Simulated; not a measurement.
A geometry from early in the relaxation of a constructed model of the (111) surface of fcc Ir, a layer of Ag in place of the third plane (bottom of the slab: a bare face, its two planes held).

```yaml
crystal:
  lattice:
    - [2.73720, 0.00000, 0.00000]
    - [-1.36860, 2.37048, 0.00000]
    - [0.00000, 0.00000, 27.50000]
  atoms:
    - { symbol: Ir, position: [0.33333, 0.66667, 0.29595] }
    - { symbol: Ir, position: [0.66667, 0.33333, 0.37722] }
    - { symbol: Ir, position: [0.00000, 0.00000, 0.45281] }
    - { symbol: Ag, position: [0.33333, 0.66667, 0.54123] }
    - { symbol: Ir, position: [0.66667, 0.33333, 0.62991] }
    - { symbol: Ir, position: [0.00000, 0.00000, 0.70424] }
```

Set-up: 6 atoms, 11.2 Å thick at the start with caps and adatoms (thin: gaps and levels are the slab's own); mesh 16x16x1; 0.1 eV smearing; dipole correction on; one frame; start symmetry kept, larger cells not searched; no spin, no spin-orbit, no U.

Question: Which of the free atoms feel forces over three tenths of the largest with PBE, and what are they? Held atoms (counted from 1): 1, 2.

Answer: 

| atom | Fx (eV/Å) | Fy | Fz |
|---|---|---|---|
| Ir6 | 0.00 | 0.00 | 1.43 |
| Ir5 | 0.00 | 0.00 | -1.34 |
| Ir3 | 0.00 | 0.00 | 1.08 |
